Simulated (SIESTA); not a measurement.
## Input and output of a self-consistent single point for NiSb (P1, 4 atoms in the cell) (SIESTA)

Level of theory: GGA PBE, numerical atomic orbitals DZP, PseudoDojo PBE standard norm-conserving potentials (rewritten from UPF to PSML) run with SIESTA.

Input:

```
# files in the folder: Ni.psml Sb.psml (PseudoDojo PBE standard)
SystemName  NiSb
SystemLabel siesta

NumberOfAtoms                4
NumberOfSpecies              2
%block ChemicalSpeciesLabel
  1 28 Ni
  2 51 Sb
%endblock ChemicalSpeciesLabel
LatticeConstant              1.0 Ang
%block LatticeVectors
     3.929670000    0.000000000    0.000000000
    -1.964835000    3.403194000    0.000000000
     0.000000000    0.000000000    5.116190000
%endblock LatticeVectors
AtomicCoordinatesFormat      Ang
%block AtomicCoordinatesAndAtomicSpecies
    -0.017813194   -0.010706448    0.007950559  1
    -0.009857577    0.005278354    2.578380693  1
     0.030606235    2.271996137    1.277169858  2
     1.961899537    1.136625958    3.810783889  2
%endblock AtomicCoordinatesAndAtomicSpecies

XC.functional                GGA
XC.authors                   PBE
PAO.BasisSize                DZP
PAO.EnergyShift              0.01 Ry
MeshCutoff                   350 Ry
%block kgrid.MonkhorstPack
    5   0   0  0.0
    0   5   0  0.0
    0   0   4  0.0
%endblock kgrid.MonkhorstPack
OccupationFunction           MP
OccupationMPOrder            0
ElectronicTemperature        3156.43 K

MaxSCFIterations             150
SCF.Mixer.Method             Pulay
SCF.Mixer.Weight             0.25
SCF.Mixer.History            6
SCF.DM.Tolerance             1.0E-05
Diag.ParallelOverK           true
WriteForces                  true
```

Log, with long lists cut:

```
reinit: Reading from file input.fdf

reinit: System Name: NiSb
reinit: System Label: siesta

coor:   Atomic-coordinates input format  =     Cartesian coordinates
coor:                                          (in Angstroms)

siesta: Atomic coordinates (Bohr) and species
siesta:     -0.03366  -0.02023   0.01502  1        1
siesta:     -0.01863   0.00997   4.87243  1        2
siesta:      0.05784   4.29345   2.41350  2        3
siesta:      3.70745   2.14791   7.20134  2        4

siesta: System type = bulk

initatomlists: Number of atoms, orbitals, and projectors:      4    74   100

siesta: ******************** Simulation parameters ****************************
redata: Spin configuration                          = none
redata: Time-Reversal Symmetry                      = T
redata: Number of Atomic Species                    =        2
redata: Mesh Cutoff                                 =   350.0000 Ry
redata: Net charge of the system                    =     0.0000 |e|
redata: Min. number of SCF Iter                     =        0
redata: Max. number of SCF Iter                     =      150
redata: SCF convergence failure will abort job
redata: SCF mix quantity                            = Hamiltonian
redata: Mix DM or H after convergence               =   F
redata: Recompute H after scf cycle                 =   F
redata: Mix DM in first SCF step                    =   T
redata: No kicks to SCF
redata: DM Mixing Weight for Kicks                  =     0.5000
redata: Require Harris convergence for SCF          =   F
redata: Harris energy tolerance for SCF             =     0.000100 eV
redata: Require DM convergence for SCF              =   T
redata: DM tolerance for SCF                        =     0.000010
redata: Require EDM convergence for SCF             =   F
redata: EDM tolerance for SCF                       =     0.001000 eV
redata: Require H convergence for SCF               =   T
redata: Hamiltonian tolerance for SCF               =     0.001000 eV
redata: Require (free) Energy convergence for SCF   =   F
redata: (free) Energy tolerance for SCF             =     0.000100 eV
redata: Using DFT-D3 dispersion                     =   F
redata: Using Saved Data (generic)                  =   F
redata: Method of Calculation                       = Diagonalization
redata: Electronic Temperature                      =  3156.4300 K
redata: Number of TDED substeps                     =        3
redata: Dynamics option                             = Single-point calculation
redata: Save all siesta data in one NC              =   F
redata: ***********************************************************************

%block SCF.Mixers
  Pulay
%endblock SCF.Mixers

%block SCF.Mixer.Pulay
  # Mixing method
  method pulay
  variant stable

  # Mixing options
  weight 0.2500
  weight.linear 0.2500
  history 6
%endblock SCF.Mixer.Pulay

DM_history_depth set to one: no extrapolation allowed by default for geometry relaxation
Size of DM history Fstack: 1
Total number of electrons:    66.000000
Total ionic charge:    66.000000

* ProcessorY, Blocksize:    1  64

* Orbital distribution balance (max,min):    74    74

k-point displ. along   3 input, could be:     0.00    0.50
 Kpoints in:           60 . Kpoints trimmed:           53

siesta: k-grid: Number of k-points = 53
siesta: k-points from Monkhorst-Pack grid
siesta: k-cutoff (effective) =     9.824 Ang
siesta: k-point supercell and displacements
siesta: k-grid:     5     0     0      0.000
siesta: k-grid:     0     5     0      0.000
siesta: k-grid:     0     0     4      0.000

diag: Algorithm                                     = D&C
diag: Parallel over k                               =   F
diag: Use parallel 2D distribution                  =   F
diag: Parallel block-size                           = 64
diag: Parallel distribution                         =     1 x     1
diag: Used triangular part                          = Lower
diag: Absolute tolerance                            =  0.100E-15
diag: Orthogonalization factor                      =  0.100E-05
diag: Memory factor                                 =  1.0000

superc: Internal auxiliary supercell:     5 x     5 x     5  =     125
superc: Number of atoms, orbitals, and projectors:    500   9250  12500

                        Single-point calculation

superc: Internal auxiliary supercell:     5 x     5 x     5  =     125
superc: Number of atoms, orbitals, and projectors:    500   9250  12500

outcell: Unit cell vectors (Ang):
        3.929670    0.000000    0.000000
       -1.964835    3.403194    0.000000
        0.000000    0.000000    5.116190

outcell: Cell vector modules (Ang)   :    3.929670    3.929670    5.116190
outcell: Cell angles (23,13,12) (deg):     90.0000     90.0000    120.0000
outcell: Cell volume (Ang**3)        :     68.4210
new_DM -- step:     1
Initializing Density Matrix...

Attempting to read DM from file... Failed...
DM filled with atomic data:

InitMesh: MESH = 40 x 40 x 60 = 96000
InitMesh: Mesh cutoff (required, used) =   350.000   380.112 Ry

stepf: Methfessel-Paxton step function
       Using Hermite-Gauss polynomials of order  0

        iscf     Eharris(eV)        E_KS(eV)     FreeEng(eV)     dDmax    Ef(eV) dHmax(eV)
   scf:    1   -14019.002158   -14058.212997   -14058.327867  1.575006 -1.494608 22.071317
   scf:    2   -14036.082077   -14068.443165   -14068.492801  1.134351 -3.796487 13.437517
   scf:    3   -14078.884363   -14076.379045   -14076.463059  0.337447 -3.131186  2.214302
   scf:    4   -14074.757674   -14076.048557   -14076.161512  0.110764 -2.951890  4.028756
   scf:    5   -14076.490441   -14076.285521   -14076.395212  0.025031 -3.005574  2.795394
   scf:    6   -14076.719521   -14076.579953   -14076.680762  0.058929 -3.133689  0.664763
   [... 2 lines left out ...]
   scf:    9   -14076.598217   -14076.598504   -14076.696420  0.001793 -3.171110  0.004740
   scf:   10   -14076.598490   -14076.598497   -14076.696421  0.000118 -3.171362  0.001003
   scf:   11   -14076.598495   -14076.598496   -14076.696421  0.000049 -3.171448  0.000337
   scf:   12   -14076.598499   -14076.598497   -14076.696421  0.000030 -3.171466  0.000095
   scf:   13   -14076.598498   -14076.598498   -14076.696421  0.000007 -3.171478  0.000089

SCF Convergence by DM+H criterion
max |DM_out - DM_in|         :     0.0000069282
max |H_out - H_in|      (eV) :     0.0000889632
SCF cycle converged after 13 iterations

Using DM_out to compute the final energy and forces

siesta: E_KS(eV) =           -14076.5985

siesta: E_KS - E_eggbox =    -14076.5985

siesta: Atomic forces (eV/Ang):
     1    0.221115    0.083952   -0.035808
     2    0.180421    0.000875   -0.196774
     3   -0.374336   -0.065651   -0.030193
     4   -0.030647   -0.024509    0.268262
   Tot   -0.003447   -0.005333    0.005487
   Max    0.374336
   Res    0.170134    sqrt( Sum f_i^2 / 3N )
   Max    0.374336    constrained

Stress tensor Voigt[x,y,z,yz,xz,xy] (kbar):      -25.42      -23.22      -53.53        0.76        2.00       -4.60
(Free)E + p*V (eV/cell)   -14075.2420
Target enthalpy (eV/cell)   -14076.6964

siesta: Program's energy decomposition (eV):
siesta: Ebs     =     -2088.841076
siesta: Eions   =     16000.071484
siesta: Ena     =      1113.004519
siesta: Ekin    =      7223.217362
siesta: Enl     =     -4059.284305
siesta: Eso     =         0.000000
siesta: Edftu   =         0.000000
siesta: DEna    =        50.945439
siesta: DUscf   =         1.606133
siesta: DUext   =         0.000000
siesta: Ex      =     -2273.854112
siesta: Ec      =      -132.162050
siesta: Exc     =     -2406.016162
siesta: Eharris =    -14076.598498
siesta: Etot    =    -14076.598498
siesta: FreeEng =    -14076.696421

siesta: Atomic forces (eV/Ang):
siesta:      1    0.221115    0.083952   -0.035808
siesta:      2    0.180421    0.000875   -0.196774
siesta:      3   -0.374336   -0.065651   -0.030193
siesta:      4   -0.030647   -0.024509    0.268262
siesta: ----------------------------------------
siesta:    Tot   -0.003447   -0.005333    0.005487

siesta: Stress tensor (static) (eV/Ang**3):
siesta:    -0.015865   -0.002873    0.001246
siesta:    -0.002873   -0.014494    0.000472
siesta:     0.001246    0.000472   -0.033412

siesta: Cell volume =         68.421006 Ang**3

siesta: Pressure (static):
siesta:                Solid            Molecule  Units
siesta:           0.00023152          0.00022003  Ry/Bohr**3
siesta:           0.02125691          0.02020181  eV/Ang**3
siesta:          34.05732624         32.36686738  kBar
```

The run converged in 13 iterations.

The starting cell comes from a database of computed structures (which also holds hypothetical and non-ambient phases and stackings), without a prior relaxation at this level. Its atoms were displaced at random from the sites of space group no. 194. Spin polarisation is off. Values carry the incompleteness of an atom-centred basis. With a pressure of about 3 GPa the cell is away from its equilibrium volume at this level.
